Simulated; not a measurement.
Functionals compared on OH on the 1x1 (101) surface of anatase TiO2 (cut with top plane O), one in a 2x1 cell, started at the site 'bridge O-O-O (span 3.8 Å)', in the program (plane waves, PAW). The structure was relaxed with PBE; the other rows are single points on it, each with its references at the same level. Cutoff 420 eV (500 eV for r2SCAN). The points keep PBE's geometry, so the relaxation of a polaron and the settling of charge on one site are left out.

Set-up: 38 atoms, 9.4 Å thick at the start under the adsorbate (thin: gaps and levels are the slab's own); mesh 3x4x1; 0.01 eV smearing; dipole correction on; 14 atoms held, the rest relaxed; no symmetry held; spin-polarised, ending with about 1.0 μB a cell; orders that need a larger cell were not tried, no spin-orbit, no U, no dispersion correction. At the end it is bonded to Ti. In PBE this state lies 0.08 eV over the lowest of the starts that converged ('top O #2'). These notes are the PBE run's. r2SCAN: The program's check for a lower electronic state was not made. Adsorption energies are against H2O(g) − ½ H2(g). A negative adsorption energy means that the adsorbate is more stable on the surface than in its reference.

```
functional  adsorption energy (eV)  gap of the slab on its k-mesh (eV)  highest filled level below the top vacuum level (eV)  magnetic moment of the cell (μB)          rough cost of the single point
----------  ----------------------  ----------------------------------  ----------------------------------------------------  --------------------------------  --------------------------------------
PBE                           2.37                                0.76                                                  7.44                              1.00                                       –
RPBE                          2.53                                0.80                                                  7.31                              1.00             very roughly 9 core-minutes
r2SCAN                           ?                                   ?                                                     ?                              1.00  about 15 core-minutes (a rough figure)
```

Q: Complete the blanks.

A: 
- r2SCAN, adsorption energy (eV): 2.17
- r2SCAN, gap of the slab on its k-mesh (eV): 1.25
- r2SCAN, highest filled level below the top vacuum level (eV): 7.61

The program is a code for electronic structure.
